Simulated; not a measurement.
The reference is GaSe in the beta-GaS type structure (space group P6_3/mmc, No. 194; a = 3.769 Å, c = 15.964 Å; layered, stacked along the Cartesian z axis). Axes: x lies along a and z along c of the hexagonal cell.

Computed with PBE-D3(BJ)/PAW, spin-orbit coupling left out, earlier PAW set.

Strains are applied to the cell and any free atomic positions relax; under biaxial strain the out-of-plane vector relaxes too; under stress the whole cell relaxes.

One change was made to it. Results:

The valence-band top at Γ (three highest levels, from the VBM) changes from 0.00, -1.20, -1.20 eV to 0.00, -1.30, -1.30 eV; the electron mass (principal values) changes from 0.095, 0.12, 0.12 mₑ (at Γ) to 0.083, 0.12, 0.12 mₑ (at Γ); the band gap falls by 0.16 eV, from 0.87 eV to 0.71 eV.

Q: Which of these changes matches the shifts?
A. uniaxial strain ε_yy = +4.11 %
B. uniaxial strain ε_yy = +5.94 %
C. biaxial strain −2.15 %, plane normal [001], relaxed out of plane
D. biaxial strain +0.69 %, plane normal [001], relaxed out of plane
E. uniaxial stress, 5 GPa compression along x

A: D, biaxial strain +0.69 %, plane normal [001], relaxed out of plane. For comparison, the band gap in the other runs: biaxial strain −2.15 %, plane normal [001], relaxed out of plane gives 1.22 eV; uniaxial strain ε_yy = +5.94 % gives 0.31 eV; uniaxial strain ε_yy = +4.11 % gives 0.47 eV; uniaxial stress, 5 GPa compression along x gives 1.08 eV.

Masses are band curvatures over ±0.01 Å⁻¹ around the edge. Beyond what the load breaks, stability against distortions was not tested.
